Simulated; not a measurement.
Functionals compared on the (0001) surface of CoSn in its 1x1 cell (cut with top plane 3 Co + Sn, bottom plane 2 Sn), outermost plane spacing 2.12 Å in the ideal cut, in the program (plane waves, PAW). The structure was relaxed with PBE; the other rows are single points on it, each with its references at the same level. Cutoff 420 eV (500 eV for r2SCAN). The surface energy is the mean of two unlike faces.

Model: 18-atom slab, Co9Sn9, 10.6 Å thick at the start, 8x8x1 mesh, Fermi-Dirac 0.1 eV, dipole correction, all atoms relaxed; start symmetry kept, larger cells not searched; no spin (magnetic order not tried), no spin-orbit, no U. These notes are the PBE run's.

```
functional  surface energy (J/m²)  work function of the top face (eV)          rough cost of the single point
----------  ---------------------  ----------------------------------  --------------------------------------
PBE                          1.18                                4.63                                       –
LDA                          1.59                                4.95                 roughly 70 core-seconds
PBEsol                       1.46                                4.74  about 70 core-seconds (a rough figure)
RPBE                         0.99                                4.48                 roughly 60 core-seconds
r2SCAN                       1.39                                4.69           very roughly 110 core-seconds
```

The program is a first-principles code.
